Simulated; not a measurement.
A self-consistent single point of a (001) slab of HgF (cut from a parent of space group no. 139; 8 atoms in the cell) with the unnamed code.

Method of the run: LDA (PW92), default PAW files made with PBE (plane waves; the unnamed code).

```yaml
crystal:
  lattice:
    - [3.66993, 0.00000, 0.00000]
    - [0.00000, 3.66993, 0.00000]
    - [0.00000, 0.00000, 22.51990]
  atoms:
    - { symbol: Hg, position: [0.50000, 0.50000, 0.44319] }
    - { symbol: Hg, position: [0.00000, 0.00000, 0.31084] }
    - { symbol: F, position: [0.50000, 0.50000, 0.34659] }
    - { symbol: F, position: [0.00000, 0.00000, 0.40744] }
    - { symbol: Hg, position: [0.00000, 0.00000, 0.68916] }
    - { symbol: Hg, position: [0.50000, 0.50000, 0.55681] }
    - { symbol: F, position: [0.00000, 0.00000, 0.59256] }
    - { symbol: F, position: [0.50000, 0.50000, 0.65341] }
```

Reference input (self-consistent single point, DFT, LDA (PW92), plane waves, default PAW files made with PBE): basis.ecutwfc = 30.9 Ry; kpoints.mp_grid.grid = 6 6 1; hamiltonian.xc = lda; hamiltonian.pseudopotentials = {kind: paw} (the program's default PAW files); scf.occupations.method = fermi_dirac; scf.occupations.width = 0.0037 Ry. This run's input differs from it in these lines:

Unnamed-code input:
```diff
@@ -17,3 +17,3 @@
 kpoints:
-  mp_grid: { grid: [6, 6, 1] }
+  mp_grid: { grid: [12, 12, 1] }
 hamiltonian:
```

Output (repeated stretches shortened):

```
SCF iter   1: F=—  HF=-57260.263039 eV  |F-HF|=—  |Δ(HF+E_count)|=         —  Δρ=1.37e-2  dr2=5.51e-1  ethr=1.77e-3  ⟨swp⟩=6.7  Hψ=7296  notcnv=0  defer=52
all-band conjugate gradients solve this SCF's bands
preconditioner: auto → LDOS
SCF iter   2: F=—  HF=-57260.347181 eV  |F-HF|=—  |Δ(HF+E_count)|=   8.41e-2  Δρ=1.78e-2  dr2=1.04e0  ethr=5.10e-4  ⟨swp⟩=3.0  Hψ=3505  notcnv=0  defer=124
   [... lines left out ...]
SCF iter   7: F=—  HF=-57260.122074 eV  |F-HF|=—  |Δ(HF+E_count)|=   6.38e-5  Δρ=8.13e-5  dr2=3.05e-5  ethr=3.67e-7  ⟨swp⟩=2.0  Hψ=2698  notcnv=0  defer=120
SCF iter   8: F=—  HF=-57260.121593 eV  |F-HF|=—  |Δ(HF+E_count)|=   4.80e-4  Δρ=2.83e-5  dr2=4.16e-6  ethr=2.82e-8  ⟨swp⟩=2.0  Hψ=3161  notcnv=0  defer=122
SCF iter   9: F=—  HF=-57260.121596 eV  |F-HF|=—  |Δ(HF+E_count)|=   2.48e-6  Δρ=8.37e-6  dr2=2.58e-7  ethr=3.85e-9  ⟨swp⟩=2.0  Hψ=2654  notcnv=0  defer=122
SCF iter  10: F=-57260.121596 eV  HF=-57260.121596 eV  |F-HF|=3.03e-9  |Δ(HF+E_count)|=   3.14e-7  Δρ=2.19e-6  dr2=1.40e-8  ethr=9.26e-11  ⟨swp⟩=12.9  Hψ=8054  notcnv=0
SCF 1 converged in 10 iterations: F = -57260.121596 eV  dr2 = 1.40e-8
Free energy (F): -57260.121596 eV
Internal energy: -57260.103267 eV  (E = F + TS)
E sigma→0 (E₀):  -57260.112432 eV
Entropy (-TS):   -0.018329 eV (-2.291 meV/atom)
Fermi energy:    1.187559 eV
--- Forces (eV/Å), atoms counted from 1 ---
  atom   1  Hg     0.00000000     0.00000000    -0.01648701
  atom   2  Hg     0.00000000     0.00000000     0.26547833
  atom   3  F      0.00000000     0.00000000    -0.16031771
  atom   4  F      0.00000000     0.00000000     0.42051903
  atom   5  Hg     0.00000000     0.00000000    -0.26547833
  atom   6  Hg     0.00000000     0.00000000     0.01648701
  atom   7  F      0.00000000     0.00000000    -0.42051903
  atom   8  F      0.00000000     0.00000000     0.16031771
--- Stress (GPa, compression-positive) ---
       -3.221558       0.000000       0.000000
        0.000000      -3.221558       0.000000
        0.000000       0.000000      -1.512231
  P = ⅓ Tr σ = -2.6518 GPa (-26.518 kbar)
  The stress holds the Pulay correction. Without it, at fixed plane waves, as pw.x and ABINIT print it: P = -2.8890 GPa
```

The run converged in 10 iterations. Against the reference run the free energy falls by 1.0 meV/atom and the largest force moves little (0.423 to 0.421 eV/Å).

The starting cell comes from a database of computed structures (which also holds hypothetical and non-ambient phases and stackings), without a prior relaxation at this level. The slab is cut from that crystal, and its faces are unrelaxed. Its lattice was rescaled by up to half a per cent. Spin-orbit coupling is off. Spin polarisation is off, though cut faces can carry moments; the slab shows no gap.
